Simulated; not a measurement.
N vacancy in metastable zinc-blende GaN (start: the N site; 64-site cell, 2×2×2 shifted sampling), charge 0. These are PBE, PAW (plane waves to 420 eV) values and carry that method's errors. The shifted mesh leaves out Γ, where the host's conduction band is lowest, so the neutral vacancy's odd electron, and with it the formation energy, can come out too high.

```yaml
total_energy_of_the_defect_cell: -132985.5365 eV
total_energy_of_the_perfect_cell: -133373.0482 eV
"μ(N) in N2 molecule in a box, atoms added −1": -384.0131 eV
"Δμ(N), N-rich": 0.000 eV
```

Task: Work out the formation energy.

Result: E_f = E(defect) − E(perfect) − Σ n μ = 387.512 − (384.013) = 3.50 eV.
